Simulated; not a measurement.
Take Na in the bcc (W type) structure (space group Im-3m, No. 229; a = 4.199 Å; relaxed with 0.1 eV smearing) as the base. Axes: x, y, z lie along the cube axes.

Calculations: unnamed code, PBE, PAW, cutoff 420 eV, no spin-orbit coupling.

Before the change:

- Shortest interatomic distance = 363.7 pm

Perturbation: tensor shear ε_xy = +1.14 % (engineering shear γ = 0.0228); the atoms relax in the strained cell.

Task: Estimate the effect on the stress, energy relative to the base and shortest interatomic distance.

Result: The stress (xx, yy, zz, yz, xz, xy; compression positive) amounts to (0.0, 0.0, 0.0, 0.0, 0.0, -0.1) GPa; the energy grows by 0.4 meV/atom; the shortest interatomic distance shrinks by 2.8 pm to 360.9 pm.

Stability against distortions was not tested.
